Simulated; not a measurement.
Worked example: self-consistent single point of K₃Pd (P4mm, 4 atoms in the cell) in the unnamed code.

Computed with PBEsol, harder PAW files (source: dft) made with PBE (plane waves; the unnamed code).

The change in words: lattice scaled by 0.98; basis.ecutwfc: 420 eV → 270 eV; hamiltonian.pseudopotentials: {kind: paw} (the program's default PAW files) → {kind: paw, source: dft}. Reference geometry:
```
K3Pd
1.0
    5.41779     0.00000     0.00000
    0.00000     5.41779     0.00000
    0.00000     0.00000     5.41779
K Pd
3 1
Cartesian
  2.70889   2.70889   0.05000
  0.00000   2.70889   2.70889
  2.70889   0.00000   2.70889
  0.00000   0.00000   0.00000
```

Reference input (self-consistent single point, DFT, PBEsol, plane waves, default PAW files made with PBE): basis.ecutwfc = 420 eV; kpoints.mp_grid.grid = 5 5 5; hamiltonian.xc = pbesol; hamiltonian.pseudopotentials = {kind: paw} (the program's default PAW files); scf.occupations.method = fermi_dirac; scf.occupations.width = 0.1 eV. This run's input differs from it in these lines:

Unnamed-code input:
```diff
@@ -2,12 +2,12 @@
   lattice:
-    - [5.417785, 0.000000, 0.000000]
-    - [0.000000, 5.417785, 0.000000]
-    - [0.000000, 0.000000, 5.417785]
+    - [5.309429, 0.000000, 0.000000]
+    - [0.000000, 5.309429, 0.000000]
+    - [0.000000, 0.000000, 5.309429]
   atoms:
-    - { symbol: K, position_ang: [2.708893, 2.708893, 0.050001] }
-    - { symbol: K, position_ang: [0.000000, 2.708893, 2.708893] }
-    - { symbol: K, position_ang: [2.708893, 0.000000, 2.708893] }
+    - { symbol: K, position_ang: [2.654714, 2.654714, 0.049001] }
+    - { symbol: K, position_ang: [0.000000, 2.654714, 2.654714] }
+    - { symbol: K, position_ang: [2.654714, 0.000000, 2.654714] }
     - { symbol: Pd, position_ang: [0.000000, 0.000000, 0.000000] }
 basis:
-  ecutwfc: 420.0
+  ecutwfc: 270.0
 kpoints:
@@ -16,3 +16,3 @@
   xc: pbesol
-  pseudopotentials: { kind: paw }
+  pseudopotentials: { kind: paw, source: dft }
 scf:
```

Log, with long lists cut:

```
SCF iter   1: F=—  HF=-11490.047976 eV  |F-HF|=—  |Δ(HF+E_count)|=         —  Δρ=3.85e-1  dr2=5.35e2  ethr=3.10e-3  ⟨swp⟩=7.7  Hψ=2312  notcnv=0
all-band conjugate gradients solve this SCF's bands
preconditioner: auto → Kerker (q_TF=auto, 2.233 Å⁻¹)
SCF iter   2: F=—  HF=-11450.998393 eV  |F-HF|=—  |Δ(HF+E_count)|=    3.90e1  Δρ=1.52e-1  dr2=4.95e1  ethr=3.10e-3  ⟨swp⟩=6.0  Hψ=2338  notcnv=0
   [... lines left out ...]
SCF iter   9: F=—  HF=-11435.980240 eV  |F-HF|=—  |Δ(HF+E_count)|=   6.10e-4  Δρ=3.23e-4  dr2=6.13e-4  ethr=5.34e-6  ⟨swp⟩=2.0  Hψ=970  notcnv=0
SCF iter  10: F=—  HF=-11435.980093 eV  |F-HF|=—  |Δ(HF+E_count)|=   1.47e-4  Δρ=6.81e-5  dr2=1.47e-5  ethr=1.36e-6  ⟨swp⟩=2.0  Hψ=609  notcnv=0
SCF iter  11: F=—  HF=-11435.980427 eV  |F-HF|=—  |Δ(HF+E_count)|=   3.35e-4  Δρ=1.56e-5  dr2=1.09e-6  ethr=3.28e-8  ⟨swp⟩=2.0  Hψ=614  notcnv=0
SCF iter  12: F=-11435.980427 eV  HF=-11435.980427 eV  |F-HF|=6.12e-9  |Δ(HF+E_count)|=   3.63e-8  Δρ=2.65e-6  dr2=1.89e-8  ethr=2.22e-10  ⟨swp⟩=10.0  Hψ=2520  notcnv=0
SCF 1 converged in 12 iterations: F = -11435.980427 eV  dr2 = 1.89e-8
Free energy (F): -11435.980427 eV
Internal energy: -11435.918145 eV  (E = F + TS)
E sigma→0 (E₀):  -11435.949286 eV
Entropy (-TS):   -0.062283 eV (-15.571 meV/atom)
Fermi energy:    5.146209 eV
--- Forces (eV/Å), atoms counted from 1 ---
  atom   1  K     -0.00000000     0.00000000    -0.09067300
  atom   2  K      0.00000000     0.00000000     0.03648493
  atom   3  K     -0.00000000     0.00000000     0.03648493
  atom   4  Pd     0.00000000     0.00000000     0.01769916
--- Stress (GPa, compression-positive) ---
       -1.004349       0.000000       0.000000
        0.000000      -1.004349       0.000000
        0.000000       0.000000      -1.015306
  P = ⅓ Tr σ = -1.0080 GPa (-10.080 kbar)
  The stress holds the Pulay correction. Without it, at fixed plane waves, as pw.x and ABINIT print it: P = -79.7204 GPa
```

The run converged in 12 iterations. Against the reference run the pressure goes from -0.61 to -1.01 GPa and the largest force goes from 0.084 to 0.091 eV/Å.

The starting cell comes from a database of computed structures (which also holds hypothetical and non-ambient phases and stackings), without a prior relaxation at this level. Its lattice was rescaled by up to half a per cent. One atom was moved a little off its site on purpose. For this run, on top of that: lattice scaled by 0.98. Spin polarisation is off. The unnamed code's pressure includes its estimate of the finite-basis (Pulay) stress. Without the estimate this run gives -79.72 GPa. The cutoff lies far below the one recommended for these files, so the energy, pressure and forces aren't converged. Shrinking the cell should raise the pressure. That it falls here is an artefact of the small basis, whose Pulay stress is far larger than the pressure itself and is only estimated.
